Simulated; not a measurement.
An input (r2SCAN, no spin-orbit coupling, earlier PAW set):

Input:
```yaml
crystal:
  lattice:
    - [3.2431397717, 0, 0]
    - [0, 3.2431397717, 0]
    - [0, 0, 17.2932461249]
  atoms:
    - { symbol: N, position: [0.25, -0.25, 0.4336953251] }
    - { symbol: Zr, position: [0.75, 0.25, 0.4336953251] }
    - { symbol: N, position: [0.75, -0.75, 0.5663046749] }
    - { symbol: Zr, position: [1.25, -0.25, 0.5663046749] }
basis: { ecutwfc: 500, ecutrho_ratio: 4, xc_grid: 4, fft_grid_basis: typed }
kpoints: { mp_grid: { grid: [14, 14, 1] } }
hamiltonian:
  xc: r2scan
  dispersion: none
  pseudopotentials: { paw: { folder: ./paw }, kind: paw }
scf: { occupations: { method: fermi_dirac, width: 0.05 }, convergence: { dr2_threshold: 0.0000000004 } }
relax: { f_tol: 0.01, max_steps: 50 }
output: { forces: true, stress: true }
checkpoint: { write: state.ck, write_every: 1000 }
```

Task: Which symmetry and how many k-points will the program report, and about how many plane waves at Γ?

Result: Space group P4/nmm (ITA 129) with 16 operations, k-points 36 of 196, and 4595 plane waves at Γ.

No phonon test of stability was made. All final runs are without spin polarisation. The cell was made from ZrN in the rock salt structure (space group Fm-3m, No. 225) by this change: a free-standing slab of 2 layers (4 atoms, 2 a layer) is cut normal to the z axis, with 15 Å of vacuum and the in-plane cell held at bulk.
